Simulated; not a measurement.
Consider a 40-atom cell of (Ga,Al)2O3 started in the kappa-alumina structure, site fractions Ga 0.875, Al 0.125, short-range order -0.03 in the first shell of the mixed sites (0 is random, a negative value favours unlike neighbours), space group P1 at the end. Its start:

```xyz
40
Lattice="5.0866 -0.0005 0.0020 -0.0009 8.7302 -0.0018 0.0037 -0.0019 9.3675" Properties=species:S:1:pos:R:3 pbc="T T T"
Ga     3.4558     1.3131     1.9365
Ga     1.6377     7.3813     6.5987
Ga     4.1489     5.6980     6.6360
Ga     0.9099     3.0746     1.9443
Ga     3.4780     7.3222     0.2428
Ga     1.5960     1.3680     4.7974
Ga     4.1414     2.9918     4.8481
Ga     0.9337     5.7899     0.1914
Ga     0.9421     0.3304     0.0269
Ga     4.2141     8.4302     4.6637
Al     1.6525     4.5820     4.7528
Ga     3.4665     4.0062    -0.0026
Ga     3.5826     1.2436     7.4484
Al     1.5972     7.2864     2.7094
Ga     4.1638     5.7056     2.8531
Ga     1.0216     3.0714     7.4043
O      4.9216     4.4662     1.3289
O      0.1305     4.3132     5.9713
O      2.6664     0.1027     6.0003
O      2.3836     8.6371     1.3578
O      1.7474     7.3578     8.4889
O      3.3531     1.3914     3.8059
O      0.7899     3.0108     3.8054
O      4.2614     5.7477     8.5263
O      0.1065     7.1547     1.3733
O      4.9608     1.5365     5.9247
O      2.3410     2.9504     5.8517
O      2.5329     6.0428     1.3882
O      2.4122     5.7895     6.0240
O      2.6464     2.8882     1.3597
O      0.1037     1.5050     1.3513
O      4.9582     7.2797     6.0762
O      1.8381     1.5169     8.2071
O      3.2667     7.2449     3.5608
O      0.8383     5.8168     3.6173
O      4.3630     2.8490     8.1834
O      3.2702     4.3629     3.8635
O      1.7831     4.3893     8.5692
O      4.3374    -0.0374     8.6046
O      0.8296     8.6487     3.8023
```

Computed with PBE (plane waves to 420 eV, PAW). Scalar-relativistic, without spin–orbit coupling; PBE gaps are too small against experiment. Its k-point mesh 5×3×3, Fermi–Dirac width 0.01 eV.

Problem. Predict the alloy's volume, bond lengths and gap.

Solution. 
```
Quantity                                                                              Result
----------------------------------------------  --------------------------------------------
volume per atom                                                                     10.42 Å³
Ga–O bonds                                      1.973 Å on average, from 1.839 to 2.285 (71)
Al–O bonds                                      1.971 Å on average, from 1.853 to 2.165 (12)
PBE gap over the mesh and listed points off it                                       2.28 eV
```
